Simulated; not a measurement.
Terminations of the (113) surface of silicon, measured from the surface '1 pair of surface atoms bonded, H on every dangling bond'. Atoms come from or go to: B: alpha boron, Cl: ½ Cl2(g), Ge: germanium, H: ½ H2(g), N: ½ N2(g), Si: silicon. ΔE is the energy of forming the row's surface from that one (negative: more stable at these reservoirs); the vacuum level's shift is aligned on the shared bottom. No zero-point or thermal terms. These are constructed structures in small cells; real faces may alloy, dewet or reconstruct in larger ones, and not all known structures of the face are among them. Slabs of about 17 Å, Fermi-Dirac smearing of 0.025 eV. Bottom of the slabs: built like the top, H on every dangling bond, free. Relaxed from the named starts with such symmetry as they have, on meshes of like density; energies extrapolated to zero smearing; spin only where a row says so; no spin-orbit coupling, no U. Brackets mark spin-polarised runs, whose order is one that fits the cell. Where a second, spin-polarised start was run, the lower counts. A dash marks a value that is undefined for that row (no clear gap, or no work function of a gapped slab) or was not read reliably on its mesh.

Method: PBE (plane waves to 420 eV, PAW).

```
surface                                                                                                                    atoms added per 1x1  ΔE per 1x1 (eV)  slab gap (eV)  shift of the vacuum level (eV)  work function (eV)
----------------------------------------------------------------------------------------------------------------------  ----------------------  ---------------  -------------  ------------------------------  ------------------
1 pair of surface atoms bonded, Ge on all atoms bonded under the surface atoms, no caps                                     +2 Ge, -2 H, -2 Si             1.71           0.62                            0.28                   –
1 pair of surface atoms bonded, Ge on all surface atoms, H on every dangling bond                                                 +2 Ge, -2 Si             0.28              ?                           -0.02                   –
1 pair of surface atoms bonded, one H, on a one-bond Si at depth 0.4 Å [spin, 1.0 μB a cell]                                            -1.5 H             1.42           0.29                            0.22                   –
1 pair of surface atoms bonded, B on one of 4 surface atoms, no caps (1 B–Si bonds formed) [spin, 0.9 μB a cell]         +0.5 B, -2 H, -0.5 Si             1.96              –                            0.16                4.72
1 pair of surface atoms bonded, one H, on a paired Si at depth 0.0 Å [spin, 1.0 μB a cell]                                              -1.5 H             1.41              ?                            0.28                   –
1 pair of surface atoms bonded, B on one of 4 atoms under the surface, no caps [spin, 0.7 μB a cell]                     +0.5 B, -2 H, -0.5 Si             2.07              –                            0.11                4.80
1 pair of surface atoms bonded, one Cl, on a paired Si at depth 0.0 Å [spin, 1.0 μB a cell]                                      +0.5 Cl, -2 H             0.61           0.35                            0.72                   –
1 pair of surface atoms bonded, H on both atoms of one pair (paired Si at depth 0.0 Å) alone [spin, 2.0 μB a cell]                        -1 H             1.10           0.35                            0.11                   –
1 pair of surface atoms bonded, NH2 on every dangling bond (like top atoms buckled by 0.5 Å)                                        +2 H, +2 N            -2.19           1.01                           -1.17                   –
1 pair of surface atoms bonded, H on a paired Si at depth 0.0 Å, Cl on the other 3 dangling bonds                              +1.5 Cl, -1.5 H            -2.26           1.00                            0.95                   –
1 pair of surface atoms bonded, H on 3 of 4 dangling bonds, none on a one-bond Si at depth 0.4 Å [spin, 1.0 μB a cell]                  -0.5 H             0.55           0.59                            0.06                   –
1 pair of surface atoms bonded, Ge on one of 4 atoms of the third shell, no caps                                        +0.5 Ge, -2 H, -0.5 Si                ?           0.57                            0.33                   –
```

**Question.** Complete the blanks.

**Answer.** 
- 1 pair of surface atoms bonded, Ge on all surface atoms, H on every dangling bond, slab gap (eV): 1.02
- 1 pair of surface atoms bonded, one H, on a paired Si at depth 0.0 Å [spin, 1.0 μB a cell], slab gap (eV): 0.38
- 1 pair of surface atoms bonded, Ge on one of 4 atoms of the third shell, no caps, ΔE per 1x1 (eV): 1.69
